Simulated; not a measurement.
Consider a 16-atom cell of (Cd,Mg)Se started in the wurtzite structure, site fractions Cd 0.125, Mg 0.875, short-range order -0.14 among the nearest mixed sites of the first mixed sublattice (0 is random, a negative value favours unlike neighbours), space group Pm at the end. Its start:

```
CdMg7Se8
1.0
    8.55832     0.00000     0.00000
    0.00000     7.41120    -0.00003
    0.00000    -0.00003     6.96613
Mg Cd Se
7 1 8
Cartesian
  0.00000   2.43209  -0.01363
  4.27916   2.47182   0.00581
  2.17296   6.19382  -0.01326
  6.38536   6.19382  -0.01326
  2.17784   1.25036   3.50253
  6.38048   1.25036   3.50253
  4.27916   4.91332   3.50610
  0.00000   4.93617   3.48755
  0.00000   2.39978   2.60087
  4.27916   2.48208   2.60142
  2.19430   6.20591   2.59747
  6.36402   6.20591   2.59747
  2.14941   1.23983   6.09439
  6.40891   1.23983   6.09439
  4.27916   4.93206   6.09669
  0.00000   4.94225   6.17138
```

The mixing enthalpy is taken against the end members in the wurtzite type (which need not be the stable form of MgSe), relaxed in the same cell and mesh.

Methods: PBE (plane waves to 420 eV, PAW); HSE06 (plane waves to 420 eV, PAW). Geometries and values that name no level are of the first. No spin–orbit coupling; PBE gaps are too small against experiment. Its k-point mesh 3×4×4, Fermi–Dirac width 0.01 eV. HSE06 ran on meshes of its own (2×3×3); its edges and gaps are taken over the mesh and over extra points off it, mostly where PBE has its edges.

| end member | weight | volume per atom (Å³) |
|---|---|---|
| CdSe | 0.125 | 29.76 |
| MgSe | 0.875 | 26.96 |

Predict the alloy's volume, bond lengths, mixing enthalpy and gap.


| Property | Result |
|---|---|
| volume per atom | 27.26 Å³ |
| Mg–Se bonds (within 1.22 times the sum of covalent radii) | 2.597 Å on average, from 2.588 to 2.603 (28) |
| Cd–Se bonds (within 1.22 times the sum of covalent radii) | 2.678 Å on average, from 2.675 to 2.685 (4) |
| mixing enthalpy per site of the mixed sublattice | 3 meV |
| departure of the mean lattice parameter from Vegard's line | under 0.15 %, inside the noise of the relaxations |
| PBE gap over the mesh and listed points off it | 2.26 eV |
| HSE06 gap (2×3×3 mesh) | 3.23 eV |
